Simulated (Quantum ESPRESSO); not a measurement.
**Worked example: self-consistent single point of Mg₆NbMo (Amm2, 8 atoms in the cell) in Quantum ESPRESSO**

Method of the run: LDA (PZ), GBRV 1.5 ultrasoft (LDA) pseudopotentials (plane waves; Quantum ESPRESSO).

Input:

```fortran
&control
    calculation = 'scf',
    prefix = 'Mg6NbMo',
    outdir = './out',
    pseudo_dir = './',
    tprnfor = .true.,
    tstress = .true.,
/
&system
    ibrav = 0,
    nat = 8,
    ntyp = 3,
    ecutwfc = 40,
    ecutrho = 320,
    occupations = 'smearing',
    smearing = 'cold',
    degauss = 0.0036749,
/
&electrons
    conv_thr = 1.0d-9,
    mixing_beta = 0.4,
/
ATOMIC_SPECIES
Mg    24.3050  mg_lda_v1.4.uspp.F.UPF
Nb    92.9064  nb_lda_v1.uspp.F.UPF
Mo    95.9500  mo_lda_v1.uspp.F.UPF
CELL_PARAMETERS bohr
   9.289585603     0.000000000     0.000000000
   0.000000000     5.371438795    10.321058593
   0.000000000    -5.371438795    10.321058593
ATOMIC_POSITIONS crystal
Mg    0.500000000    0.672830000    0.173470000
Mg    0.500000000    0.173470000    0.672830000
Mg    0.000000000    0.832850000    0.339650000
Mg    0.000000000    0.339650000    0.832850000
Mg    0.000000000    0.319810000    0.319810000
Mg    0.000000000    0.815710000    0.815710000
Nb    0.500000000    0.172340000    0.172340000
Mo    0.500000000    0.673330000    0.673330000
K_POINTS automatic
4 4 4  0 0 0
```

Output (repeated stretches shortened):

```
     Message from routine setup:
     using ibrav=0 with symmetry is DISCOURAGED, use correct ibrav instead
     G-vector sticks info
     --------------------
     sticks:   dense  smooth     PW     G-vecs:    dense   smooth      PW
     Sum        2763    1371    409                99617    35185    5649

     bravais-lattice index     =            0
     lattice parameter (alat)  =       9.2896  a.u.
     unit-cell volume          =    1030.0095 (a.u.)^3
     number of atoms/cell      =            8
     number of atomic types    =            3
     number of electrons       =        87.00
     number of Kohn-Sham states=           53
     kinetic-energy cutoff     =      40.0000  Ry
     charge density cutoff     =     320.0000  Ry
     scf convergence threshold =      1.0E-09
     mixing beta               =       0.4000
     number of iterations used =            8  plain     mixing
     Exchange-correlation= SLA  PZ   NOGX NOGC
                           (   1   1   0   0   0   0   0)

     crystal axes: (cart. coord. in units of alat)
               a(1) = (   1.000000   0.000000   0.000000 )
               a(2) = (   0.000000   0.578222   1.111035 )
               a(3) = (   0.000000  -0.578222   1.111035 )

     reciprocal axes: (cart. coord. in units 2 pi/alat)
               b(1) = (  1.000000  0.000000 -0.000000 )
               b(2) = ( -0.000000  0.864720  0.450031 )
               b(3) = (  0.000000 -0.864720  0.450031 )

     ./mg_lda_v1.4.uspp.F.UPF
     Pseudo is Ultrasoft, Zval = 10.0
     Using radial grid of  821 points,  7 beta functions with:
     Q(r) pseudized with  8 coefficients,  rinner =    1.200   1.200   1.200
                                                       1.200   1.200

     ./nb_lda_v1.uspp.F.UPF
     Pseudo is Ultrasoft + core correction, Zval = 13.0
     Using radial grid of  887 points,  6 beta functions with:
     Q(r) pseudized with  6 coefficients,  rinner =    1.000   1.000   1.000
                                                       1.000   1.000

     ./mo_lda_v1.uspp.F.UPF
     Pseudo is Ultrasoft + core correction, Zval = 14.0
     Using radial grid of  889 points,  6 beta functions with:
     Q(r) pseudized with  6 coefficients,  rinner =    1.000   1.000   1.000
                                                       1.000   1.000

     atomic species   valence    mass     pseudopotential
     Mg               10.00    24.30500     Mg( 1.00)
     Nb               13.00    92.90640     Nb( 1.00)
     Mo               14.00    95.95000     Mo( 1.00)

      4 Sym. Ops. (no inversion) found

   Cartesian axes

     site n.     atom                  positions (alat units)
         1        Mg     tau(   1) = (   0.5000000   0.2887407   0.9402693  )
         2        Mg     tau(   2) = (   0.5000000  -0.2887407   0.9402693  )
         3        Mg     tau(   3) = (   0.0000000   0.2851789   1.3026890  )
         4        Mg     tau(   4) = (   0.0000000  -0.2851789   1.3026890  )
         5        Mg     tau(   5) = (   0.0000000   0.0000000   0.7106405  )
         6        Mg     tau(   6) = (   0.0000000   0.0000000   1.8125654  )
         7        Nb     tau(   7) = (   0.5000000   0.0000000   0.3829517  )
         8        Mo     tau(   8) = (   0.5000000   0.0000000   1.4961870  )

     number of k points=    21  Marzari-Vanderbilt smearing, width (Ry)=  0.0037
                       cart. coord. in units 2pi/alat
        k(    1) = (   0.0000000   0.0000000   0.0000000), wk =   0.0312500
        k(    2) = (   0.0000000  -0.2161801   0.1125077), wk =   0.1250000
        k(    3) = (   0.0000000   0.4323602  -0.2250153), wk =   0.0625000
   [... 18 lines left out ...]

     Dense  grid:    99617 G-vectors     FFT dimensions: (  54,  72,  72)

     Smooth grid:    35185 G-vectors     FFT dimensions: (  40,  48,  48)

     Initial potential from superposition of free atoms

     starting charge      85.1958, renormalised to      87.0000

     Self-consistent Calculation

     iteration #  1     ecut=    40.00 Ry     beta= 0.40
     Davidson diagonalization with overlap
     ethr =  1.00E-02,  avg # of iterations =  5.9

     total energy              =   -1007.10826113 Ry
     estimated scf accuracy    <       1.98651958 Ry

     iteration #  2     ecut=    40.00 Ry     beta= 0.40
     Davidson diagonalization with overlap
     ethr =  2.28E-03,  avg # of iterations =  4.1

     total energy              =   -1006.88368729 Ry
     estimated scf accuracy    <      12.31602213 Ry

     iteration #  3     ecut=    40.00 Ry     beta= 0.40
     Davidson diagonalization with overlap
     ethr =  2.28E-03,  avg # of iterations =  3.5

     total energy              =   -1007.73534184 Ry
     estimated scf accuracy    <       0.18382332 Ry

   [... 9 blocks of this kind left out ...]

     iteration # 13     ecut=    40.00 Ry     beta= 0.40
     Davidson diagonalization with overlap
     ethr =  3.46E-11,  avg # of iterations =  1.7

     total energy              =   -1007.77134552 Ry
     estimated scf accuracy    <          3.3E-09 Ry

     iteration # 14     ecut=    40.00 Ry     beta= 0.40
     Davidson diagonalization with overlap
     ethr =  3.84E-12,  avg # of iterations =  2.2

     End of self-consistent calculation

          k = 0.0000 0.0000 0.0000 (  4401 PWs)   bands (ev):

   -65.9335 -65.8908 -65.6411 -65.6357 -65.4941 -65.4887 -51.2089 -45.6046
   -33.4204 -33.3811 -33.3493 -33.3486 -33.3387 -33.2975 -33.1327 -33.1070
   -33.1021 -33.0718 -33.0387 -33.0319 -32.9776 -32.9646 -32.9605 -32.9148
   -32.9003 -32.8935 -25.4091 -25.3721 -25.2891 -21.7486 -21.7346 -21.6560
     1.8167   5.6159   6.0094   6.6904   6.8907   7.1056   7.1791   7.5275
     7.8214   7.9874   8.0854   8.7341   9.0268   9.1432   9.5723  11.3221
    11.3393  12.3403  12.6273  12.6619  13.2809

          k = 0.0000-0.2162 0.1125 (  4388 PWs)   bands (ev):

   -65.9334 -65.8909 -65.6403 -65.6365 -65.4933 -65.4894 -51.2088 -45.6049
   -33.4131 -33.3808 -33.3559 -33.3491 -33.3387 -33.2976 -33.1238 -33.1063
   -33.1029 -33.0807 -33.0376 -33.0328 -32.9701 -32.9628 -32.9615 -32.9236
   -32.8993 -32.8945 -25.4091 -25.3553 -25.2889 -21.7493 -21.7350 -21.6826
     2.2078   4.9739   5.5423   5.9947   7.0118   7.4276   7.5234   7.6773
     7.9117   8.3627   8.6775   8.7429   9.0392   9.2281  10.6084  10.7084
    10.9046  12.0953  12.1311  12.8663  13.2361

   [... 19 blocks of this kind left out ...]

     the Fermi energy is     8.9251 ev

!    total energy              =   -1007.77134552 Ry
     estimated scf accuracy    <          1.6E-10 Ry
     smearing contrib. (-TS)   =      -0.00020195 Ry
     internal energy E=F+TS    =   -1007.77114357 Ry

     The total energy is F=E-TS. E is the sum of the following terms:
     one-electron contribution =    -658.48334996 Ry
     hartree contribution      =     329.41286222 Ry
     xc contribution           =    -136.11129358 Ry
     ewald contribution        =    -542.58936225 Ry

     convergence has been achieved in  14 iterations

     Forces acting on atoms (cartesian axes, Ry/au):

     atom    1 type  1   force =     0.00000000   -0.00008235    0.00197544
     atom    2 type  1   force =     0.00000000    0.00008235    0.00197544
     atom    3 type  1   force =     0.00000000   -0.00115900   -0.00047075
     atom    4 type  1   force =     0.00000000    0.00115900   -0.00047075
     atom    5 type  1   force =     0.00000000    0.00000000   -0.00131439
     atom    6 type  1   force =     0.00000000    0.00000000   -0.00359488
     atom    7 type  2   force =     0.00000000    0.00000000    0.00034654
     atom    8 type  3   force =     0.00000000    0.00000000    0.00155335

     Total force =     0.005304     Total SCF correction =     0.000048

          total   stress  (Ry/bohr**3)                   (kbar)     P=      -19.21
  -0.00009719   0.00000000   0.00000000          -14.30        0.00        0.00
   0.00000000  -0.00017305   0.00000000            0.00      -25.46        0.00
   0.00000000   0.00000000  -0.00012157            0.00        0.00      -17.88

   JOB DONE.
```

The run converged in 14 iterations.

The starting cell comes from a database of computed structures (which also holds hypothetical and non-ambient phases and stackings), without a prior relaxation at this level. Its lattice was rescaled by a random factor within 2.5 % of one. Spin polarisation is off.

Cost on one core of a shared machine: roughly 3 min.
